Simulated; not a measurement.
A computed series for Li: response to strain

Consider Li in the bcc (W type) structure (space group Im-3m, No. 229; a = 3.435 Å; relaxed with 0.1 eV smearing).

Strains are applied to the cell and any free atomic positions relax.

Level of theory: PBE (PAW; 420 eV plane waves; no spin-orbit coupling).

Notes on the quantities. energy relative to the base: free energy F.

```json
[
 {"variant": "base", "energy relative to the base": "0 meV/atom", "pressure": "0.0 GPa", "shortest interatomic distance": "2.975 Å"},
 {"variant": "isotropic strain −3.00 %", "energy relative to the base": "+7.7 meV/atom", "pressure": "1.5 GPa", "shortest interatomic distance": "2.886 Å"},
 {"variant": "isotropic strain −2.50 %", "energy relative to the base": "+5.3 meV/atom", "pressure": "1.2 GPa", "shortest interatomic distance": "2.901 Å"},
 {"variant": "isotropic strain −2.00 %", "energy relative to the base": "+3.4 meV/atom", "pressure": "0.9 GPa", "shortest interatomic distance": "2.915 Å"},
 {"variant": "isotropic strain −1.00 %", "energy relative to the base": "+0.8 meV/atom", "pressure": "0.4 GPa", "shortest interatomic distance": "2.945 Å"},
 {"variant": "isotropic strain −0.50 %", "energy relative to the base": "+0.2 meV/atom", "pressure": "0.2 GPa", "shortest interatomic distance": "2.960 Å"},
 {"variant": "isotropic strain +1.00 %", "energy relative to the base": "+0.7 meV/atom", "pressure": "-0.4 GPa", "shortest interatomic distance": "3.005 Å"},
 {"variant": "isotropic strain +2.00 %", "energy relative to the base": "+3.0 meV/atom", "pressure": "-0.7 GPa", "shortest interatomic distance": "3.034 Å"},
 {"variant": "isotropic strain +2.50 %", "energy relative to the base": "…", "pressure": "…", "shortest interatomic distance": "3.049 Å"},
 {"variant": "isotropic strain +3.00 %", "energy relative to the base": "+6.6 meV/atom", "pressure": "-1.1 GPa", "shortest interatomic distance": "3.064 Å"}
]
```

Question: Complete the table.

Answer: 
- isotropic strain +2.50 %, energy relative to the base: +4.6 meV/atom
- isotropic strain +2.50 %, pressure: -0.9 GPa

Stability against distortions was not tested.
